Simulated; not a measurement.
Structure of amorphous Zr20O42 on rock-salt TiN (001) (periodic cell): The frame is taken from a snapshot of dynamics held at 300 K (mean kinetic temperature of the stretch 313 K), run with the CHGNet potential and a short-range wall. O and N atoms were pushed apart under 1.9 Å during the dynamics, to hinder bonds among them. The film was packed at a set density and make-up, and crystal atoms are held in the hot stages. The stretch lasted under a few ps.

```
CELL_PARAMETERS angstrom
      9.00904     0.00000     0.00000
      0.00000     9.00904     0.00000
      0.00000     0.00000    18.84013
ATOMIC_POSITIONS crystal
  N  0.17161 0.17430 0.02020
  N  0.18721 0.51001 0.02350
  N  0.18929 0.83120 0.01566
  N  0.51740 0.17386 0.02279
  N  0.50993 0.49475 0.02100
  N  0.50068 0.85528 0.00692
  N  0.84192 0.17456 0.02256
  N  0.84266 0.50875 0.02137
  N  0.83794 0.85460 0.01387
  N  0.01148 0.00765 0.12810
  N  0.00063 0.34589 0.12653
  N  0.01025 0.67102 0.13383
  N  0.34575 0.00000 0.12904
  N  0.33385 0.32820 0.12763
  N  0.33657 0.66708 0.12702
  N  0.67752 0.00451 0.13229
  N  0.67357 0.33805 0.13201
  N  0.67237 0.67356 0.12361
  N  0.17276 0.16609 0.23921
  N  0.17020 0.50244 0.24370
  N  0.17230 0.82530 0.24740
  N  0.50316 0.16505 0.24210
  N  0.50037 0.49484 0.24727
  N  0.51505 0.83579 0.24060
  N  0.83753 0.16638 0.24344
  N  0.83191 0.50762 0.24470
  N  0.84331 0.82308 0.24087
  N  0.00547 0.00281 0.35143
  N  0.00531 0.33265 0.35231
  N  0.01567 0.67669 0.35817
  N  0.33659 0.99354 0.35197
  N  0.33819 0.32548 0.35931
  N  0.34242 0.65853 0.34972
  N  0.68376 0.98683 0.35936
  N  0.68201 0.34764 0.35096
  N  0.67926 0.66649 0.35981
  Ti 0.99939 0.01540 0.01473
  Ti 0.00617 0.35778 0.01546
  Ti 0.03107 0.66910 0.02026
  Ti 0.33601 0.01341 0.02324
  Ti 0.34603 0.32413 0.01149
  Ti 0.35518 0.66452 0.00504
  Ti 0.67505 0.01514 0.02787
  Ti 0.66741 0.33382 0.00649
  Ti 0.68515 0.66766 0.01757
  Ti 0.16975 0.17813 0.12868
  Ti 0.17065 0.50183 0.13039
  Ti 0.18062 0.83453 0.12635
  Ti 0.52329 0.17047 0.13590
  Ti 0.50374 0.50948 0.12926
  Ti 0.51370 0.83666 0.12340
  Ti 0.84951 0.18033 0.13262
  Ti 0.82776 0.50620 0.13034
  Ti 0.83701 0.84387 0.12486
  Ti 0.01356 0.99958 0.23925
  Ti 0.99659 0.34942 0.23652
  Ti 0.01114 0.66516 0.24277
  Ti 0.33638 0.99941 0.24164
  Ti 0.33126 0.33631 0.23958
  Ti 0.34050 0.66727 0.24108
  Ti 0.68765 0.98906 0.24436
  Ti 0.67324 0.34782 0.24596
  Ti 0.66493 0.66722 0.24263
  Ti 0.15314 0.17308 0.35585
  Ti 0.17763 0.48949 0.35498
  Ti 0.18139 0.83305 0.35803
  Ti 0.50807 0.16972 0.35122
  Ti 0.50493 0.50958 0.35972
  Ti 0.50352 0.82738 0.35692
  Ti 0.84060 0.17123 0.34603
  Ti 0.84624 0.51012 0.36660
  Ti 0.83982 0.82063 0.35647
  Zr 0.37851 0.92441 0.56045
  Zr 0.69372 0.50711 0.70276
  Zr 0.28674 0.91619 0.75930
  Zr 0.78371 0.33871 0.55299
  Zr 0.49784 0.58313 0.55536
  Zr 0.50034 0.86244 0.89291
  Zr 0.67468 0.97461 0.47539
  Zr 0.02828 0.03676 0.51235
  Zr 0.97975 0.51559 0.82217
  Zr 0.61824 0.94253 0.69888
  Zr 0.72155 0.21906 0.82323
  Zr 0.99328 0.17770 0.68692
  Zr 0.40950 0.24429 0.65787
  Zr 0.13334 0.17837 0.86597
  Zr 0.02260 0.65823 0.48806
  Zr 0.18220 0.53867 0.67460
  Zr 0.33457 0.30822 0.48771
  Zr 0.94954 0.79746 0.69000
  Zr 0.86600 0.83583 0.89760
  Zr 0.41147 0.46670 0.84404
  O  0.88690 0.84986 0.48416
  O  0.04727 0.96959 0.62739
  O  0.70800 0.54509 0.59215
  O  0.47463 0.45567 0.73287
  O  0.17874 0.75014 0.71036
  O  0.38332 0.64661 0.89865
  O  0.05148 0.63226 0.59293
  O  0.16828 0.48152 0.45913
  O  0.68636 0.01772 0.88305
  O  0.74889 0.46135 0.80442
  O  0.84384 0.00573 0.72562
  O  0.55556 0.31329 0.57502
  O  0.51086 0.13151 0.45508
  O  0.99449 0.64726 0.91328
  O  0.92542 0.76837 0.79591
  O  0.30901 0.98264 0.87406
  O  0.67779 0.71899 0.91109
  O  0.98772 0.23153 0.58037
  O  0.57547 0.16463 0.74351
  O  0.40092 0.71978 0.62375
  O  0.19573 0.31022 0.68614
  O  0.85587 0.49181 0.47320
  O  0.82103 0.15031 0.47434
  O  0.19707 0.49006 0.79545
  O  0.49971 0.78856 0.48836
  O  0.95192 0.25935 0.79527
  O  0.31197 0.13818 0.56633
  O  0.01803 0.34628 0.91086
  O  0.49957 0.83039 0.78206
  O  0.32686 0.44467 0.58836
  O  0.19438 0.87226 0.49548
  O  0.96040 0.55097 0.71173
  O  0.61679 0.33323 0.90546
  O  0.14122 0.07944 0.76114
  O  0.15342 0.17654 0.45762
  O  0.32908 0.29408 0.90157
  O  0.73197 0.73891 0.68949
  O  0.61282 0.98899 0.59257
  O  0.99039 0.02218 0.90938
  O  0.47513 0.48701 0.45728
  O  0.38980 0.00466 0.67744
  O  0.80389 0.32143 0.66408
```

Calculation: PBE, scalar-relativistic without spin-orbit coupling (plane waves to 420 eV, PAW). Sampling: a 2×2×1 Γ-centred mesh; Fermi-Dirac width 0.1 eV; no spin polarisation.

Question: What static pressure (without the ions' kinetic part) does the frame have on this sampling and cutoff?

Answer: -2.02 GPa

Question: Which atoms bear the largest forces, and how large is the r.m.s. force component?

Answer: Zr75 (1.94 eV/Å along [-0.30, -0.70, 0.65]), O132 (1.90 eV/Å along [0.14, -0.17, 0.98]), O97 (1.90 eV/Å along [0.14, 0.60, 0.79]), N30 (1.89 eV/Å along [-0.17, -0.69, 0.70]), Ti43 (1.86 eV/Å along [-0.12, 0.14, -0.98]), Zr80 (1.81 eV/Å along [-0.11, 0.47, 0.88]), Ti70 (1.79 eV/Å along [-0.01, 0.00, 1.00]), Zr81 (1.77 eV/Å along [-0.30, 0.25, 0.92]). The r.m.s. component is 0.66 eV/Å.
